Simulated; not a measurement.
## ZrV2 (space group P6_3/mmc, No. 194; a cell from a computed database, its experimental status unchecked)

```
CELL_PARAMETERS angstrom
      5.15902     0.00000     0.00000
     -2.57951     4.46784     0.00000
      0.00000     0.00000     8.28275
ATOMIC_POSITIONS crystal
  Zr 0.33333 0.66667 0.43640
  Zr 0.66667 0.33333 0.56360
  Zr 0.66667 0.33333 0.93640
  Zr 0.33333 0.66667 0.06360
  V  0.00000 0.00000 0.50000
  V  0.00000 0.00000 0.00000
  V  0.83080 0.16920 0.25000
  V  0.16920 0.83080 0.75000
  V  0.66161 0.83080 0.75000
  V  0.33839 0.16920 0.25000
  V  0.83080 0.66161 0.25000
  V  0.16920 0.33839 0.75000
```

The values are results of PBEsol (plane waves to 420 eV, PAW, spin-orbit coupling left out), not measurements. Γ-centred 9×9×5 mesh, Fermi–Dirac width 0.05 eV.

| Property | Value |
|---|---|
| Volume per atom | 15.91 Å³ |
| Density | 6.72 g/cm³ |
| Band gap | zero |
| Total energy | -3299.712 eV/atom (σ→0; compares only within this code and set-up) |

Stability against distortions was not tested. Starting moments died away, wholly or in part, for the base; another magnetic solution may exist. All final runs are without spin polarisation.

The program is an electronic-structure code.
